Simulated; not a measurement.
Surface energy of the (100) surface of rock-salt LiF in its 1x1 cell (cut with top plane F + Li, bottom plane F + Li), outermost plane spacing 2.03 Å in the ideal cut, worked from total energies, which count from the potentials' own zero.

Level of theory: RPBE, at the PBE geometry (plane waves to 420 eV, PAW).

Model: 14-atom slab, F7Li7, 12.2 Å thick at the start, 9x9x1 mesh, Fermi-Dirac 0.025 eV, dipole correction, single point; on the structure that PBE left under its start's symmetry; no spin, no spin-orbit, no U.

```json
[
 {"quantity": "slab, F7Li7", "value": "-7132.1214 eV"},
 {"quantity": "bulk cell, FLi, on the slab's in-plane mesh", "value": "-1018.8972 eV"},
 {"quantity": "area of one face", "value": "8.275 Å²"}
]
```

Problem. What surface energy follows, as the mean over the slab's two faces?

Solution. the slab holds N = 7 bulk cells, so E(slab) − N·E(bulk) = 0.159 eV. Divided by 2A = 16.55 Å² this is 9.6 meV/Å², and with 1 eV/Å² = 16.02 J/m², γ = 0.15 J/m².
